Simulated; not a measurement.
# FeS2 under a change: biaxial strain +0.48 %, plane normal [111], relaxed out of plane

Start from FeS$_{2}$ (space group Pa-3, No. 205; a = 5.4029 Å; non-magnetic). Axes: x, y, z lie along the cube axes.

It is then changed as follows: tensile biaxial strain of 0.48 % in the plane normal to [111], as in epitaxy on a mismatched substrate; the out-of-plane cell vector and the atoms relax.

Calculations: r2SCAN (PAW, without spin-orbit coupling). Γ-centred 5×5×5 mesh, Fermi–Dirac width 0.05 eV.

| quantity | base | changed | shift |
|---|---|---|---|
| volume per atom | 13.14 Å³ | 13.24 Å³ | +0.10 Å³ |
| space group | Pa-3 (No. 205) | R-3 (No. 148) | – |
| shortest interatomic distance | 2.152 Å | 2.148 Å | -0.004 Å |
| energy relative to the base (free energy F) | 0 meV/atom | +0.7 meV/atom | +0.7 meV/atom |
| pressure (mean of the normal stresses, compression positive) | 0.01 GPa | -1.11 GPa | -1.113 GPa |
| band gap (an upper bound: an edge found on the path is not a true extremum; both cells) | 0.92 eV | 0.93 eV | +0.01 eV |
| out-of-plane strain | – | -0.23 % | – |
| mean in-plane stress (compression positive) | – | -1.7 GPa | – |

Final structure (turned so that z lies along the plane normal):

```
CELL_PARAMETERS angstrom
      7.67746     0.00000     0.00000
      3.83873     6.64888     0.00000
      3.83873    -2.21629     3.11231
ATOMIC_POSITIONS crystal
  Fe 0.00000 0.00000 0.00000
  Fe 0.50000 0.50000 0.00000
  Fe 0.00000 0.50000 0.00000
  Fe 0.50000 0.00000 0.00000
  S  0.23004 0.38498 0.15494
  S  0.27012 0.11500 0.61525
  S  0.99964 0.88537 0.61525
  S  0.49975 0.61489 0.61525
  S  0.76996 0.61502 0.84506
  S  0.72988 0.88500 0.38475
  S  0.00036 0.11463 0.38475
  S  0.50025 0.38511 0.38475
```

Cost of the whole job for the changed cell (relaxation, final SCF and bands): about 5 core-minutes (a rough figure).

No phonon test of stability was made. Starting moments died away, wholly or in part, for the base; another magnetic solution may exist. All final runs are without spin polarisation.
